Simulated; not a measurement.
Relaxation of the outer planes of the (11-21) surface of hcp Zn in its 1x1 cell, outermost plane spacing 0.64 Å in the ideal cut.

All values below come from PBE (plane waves to 420 eV, PAW).

Set-up: 17 atoms, 10.2 Å thick at the start (thin: gaps and levels are the slab's own); mesh 9x7x1; 0.1 eV smearing; dipole correction on; all atoms relaxed; no symmetry held; no spin, no spin-orbit, no U.

```
plane  atoms  bulk spacing to the next (Å)  relaxed spacing (Å)  change (%)  rumpling (Å)
-----  -----  ----------------------------  -------------------  ----------  ------------
1         Zn                         0.638                    ?           ?          0.00
2         Zn                         0.638                0.437       -31.5          0.00
```

Q: Fill in the missing entries.

A: 
- 1, relaxed spacing (Å): 0.491
- 1, change (%): -23.1
